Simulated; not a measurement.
Unnamed-code run on a (001) slab of SrO (cut from a parent of space group no. 225; 8 atoms in the cell): self-consistent single point.

Method: PBEsol, PAW files made with PBE (plane waves; the unnamed code).

The change in words: vacuum of 3 angstrom (first run: 14 Å). Reference geometry:
```
CELL_PARAMETERS angstrom
      3.63043     0.00000     0.00000
     -3.63043     3.63043     0.00000
      0.00000     0.00000    21.70131
ATOMIC_POSITIONS crystal
  O  0.00000 0.50000 0.44085
  O  0.00000 0.00000 0.32256
  O  0.00000 0.50000 0.67744
  O  0.00000 0.00000 0.55915
  Sr 0.00000 0.00000 0.44085
  Sr 0.00000 0.50000 0.32256
  Sr 0.00000 0.00000 0.67744
  Sr 0.00000 0.50000 0.55915
```

Reference input (self-consistent single point, DFT, PBEsol, plane waves, PAW files made with PBE): basis.ecutwfc = 420 eV; kpoints.mp_grid.grid = 9 9 1; hamiltonian.xc = pbesol; hamiltonian.pseudopotentials = {kind: paw} (the program's default PAW files); scf.occupations.method = fermi_dirac; scf.occupations.width = 0.05 eV. This run's input differs from it in these lines:

Unnamed-code input:
```diff
@@ -5,12 +5,12 @@
     - [-3.63042800, 3.63042800, 0.00000000]
-    - [0.00000000, 0.00000000, 21.70131100]
+    - [0.00000000, 0.00000000, 10.70131800]
   atoms:
-    - { symbol: O, position: [0.00000000, 0.50000000, 0.44085400] }
-    - { symbol: O, position: [0.00000000, 0.00000000, 0.32256100] }
-    - { symbol: O, position: [0.00000000, 0.50000000, 0.67743900] }
-    - { symbol: O, position: [0.00000000, 0.00000000, 0.55915000] }
-    - { symbol: Sr, position: [0.00000000, 0.00000000, 0.44085400] }
-    - { symbol: Sr, position: [0.00000000, 0.50000000, 0.32256100] }
-    - { symbol: Sr, position: [0.00000000, 0.00000000, 0.67743900] }
-    - { symbol: Sr, position: [0.00000000, 0.50000000, 0.55915000] }
+    - { symbol: O, position: [1.00000000, 0.50000000, 0.38005700] }
+    - { symbol: O, position: [0.00000000, 0.00000000, 0.14017000] }
+    - { symbol: O, position: [1.00000000, 0.50000000, 0.85983000] }
+    - { symbol: O, position: [0.00000000, 0.00000000, 0.61995100] }
+    - { symbol: Sr, position: [0.00000000, 0.00000000, 0.38005700] }
+    - { symbol: Sr, position: [1.00000000, 0.50000000, 0.14017000] }
+    - { symbol: Sr, position: [0.00000000, 0.00000000, 0.85983000] }
+    - { symbol: Sr, position: [1.00000000, 0.50000000, 0.61995100] }
 basis:
```

The program printed (abridged):

```
SCF iter   1: F=—  HF=-16226.549971 eV  |F-HF|=—  |Δ(HF+E_count)|=         —  Δρ=9.79e-2  dr2=1.17e1  ethr=3.10e-3  ⟨swp⟩=14.1  Hψ=4041  notcnv=0
all-band conjugate gradients solve this SCF's bands
preconditioner: auto → Resta (q_TF=auto, 2.392 Å⁻¹)
SCF iter   2: F=—  HF=-16224.211461 eV  |F-HF|=—  |Δ(HF+E_count)|=    2.34e0  Δρ=2.22e-2  dr2=8.47e-1  ethr=3.10e-3  ⟨swp⟩=4.5  Hψ=1556  notcnv=0  defer=34
   [... lines left out ...]
SCF iter   5: F=—  HF=-16224.194596 eV  |F-HF|=—  |Δ(HF+E_count)|=   4.00e-3  Δρ=9.50e-4  dr2=1.09e-3  ethr=1.14e-5  ⟨swp⟩=2.1  Hψ=980  notcnv=0  defer=34
SCF iter   6: F=—  HF=-16224.194566 eV  |F-HF|=—  |Δ(HF+E_count)|=   3.09e-5  Δρ=1.98e-4  dr2=4.17e-5  ethr=1.70e-6  ⟨swp⟩=2.0  Hψ=813  notcnv=0  defer=34
SCF iter   7: F=—  HF=-16224.194586 eV  |F-HF|=—  |Δ(HF+E_count)|=   2.09e-5  Δρ=4.00e-5  dr2=1.76e-6  ethr=6.52e-8  ⟨swp⟩=2.0  Hψ=989  notcnv=0  defer=34
SCF iter   8: F=-16224.194588 eV  HF=-16224.194588 eV  |F-HF|=2.43e-8  |Δ(HF+E_count)|=   1.51e-6  Δρ=5.95e-6  dr2=6.02e-8  ethr=1.56e-10  ⟨swp⟩=14.3  Hψ=4106  notcnv=0
SCF 1 converged in 8 iterations: F = -16224.194588 eV  dr2 = 6.02e-8
Free energy (F): -16224.194588 eV
Internal energy: -16224.194588 eV  (E = F + TS)
E sigma→0 (E₀):  -16224.194588 eV
Fermi energy:    9.074678 eV
--- Forces (eV/Å), atoms counted from 1 ---
  atom   1  O      0.00000000     0.00000000    -0.10016218
  atom   2  O      0.00000000     0.00000000    -0.07068680
  atom   3  O      0.00000000     0.00000000     0.07068680
  atom   4  O      0.00000000     0.00000000     0.10016218
  atom   5  Sr     0.00000000     0.00000000    -0.06251001
  atom   6  Sr     0.00000000     0.00000000    -0.48744997
  atom   7  Sr     0.00000000     0.00000000     0.48744997
  atom   8  Sr     0.00000000     0.00000000     0.06251001
--- Stress (GPa, compression-positive) ---
       -2.139233       0.000000       0.000000
        0.000000      -2.139233       0.000000
        0.000000       0.000000      -3.054221
  P = ⅓ Tr σ = -2.4442 GPa (-24.442 kbar)
  The stress holds the Pulay correction. Without it, at fixed plane waves, as pw.x and ABINIT print it: P = -2.6761 GPa
```

The run converged in 8 iterations. Against the reference run the free energy goes down by 81.0 meV/atom, the largest force goes from 0.439 to 0.487 eV/Å and the gap on the mesh goes from 2.664 to 3.163 eV. With only 3 Å of vacuum the slab interacts strongly with its periodic images, so these values are not those of an isolated slab.

The starting cell has typed, rounded lattice constants, without a prior relaxation at this level. The slab is cut from that crystal, and its faces are unrelaxed. Its lattice was rescaled by up to half a per cent. Spin polarisation is off, though cut faces can carry moments; a gap of a slab can lie between surface states.
